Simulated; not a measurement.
RbCl (Pm-3m, No. 221, 2 atoms in the cell; start mp-23299; a measured phase of this formula has another space group), treated with PBEsol (PAW).

Numerical settings: plane-wave cutoff 500 eV, 10×10×10 k mesh, Fermi–Dirac smearing 0.05 eV, scalar-relativistic PAW data made under PBE.

Cell (relaxed at this level):

```cif
data_ClRb
_chemical_formula_sum 'Rb1 Cl1'
_space_group_name_H-M_alt 'P 1'
_space_group_IT_number 1
_cell_length_a 3.88710
_cell_length_b 3.88710
_cell_length_c 3.88710
_cell_angle_alpha 90.000
_cell_angle_beta 90.000
_cell_angle_gamma 90.000
loop_
_space_group_symop_operation_xyz
  'x, y, z'
loop_
_atom_site_label
_atom_site_type_symbol
_atom_site_fract_x
_atom_site_fract_y
_atom_site_fract_z
_atom_site_occupancy
Rb1 Rb 0.00000 0.00000 0.00000 1
Cl1 Cl 0.50000 0.50000 0.50000 1
```

Task: What does this level give for the band gap?

Result: 
- band gap: 4.94 eV (on the SCF k mesh)

Note: the relaxation could not lower the start's symmetry, so the cell can be a saddle point above a distorted one.

Spin–orbit coupling is not included.

Static lattice: no zero-point or thermal effects.

A start named mp-… is a Materials Project structure, which need not be a measured phase.
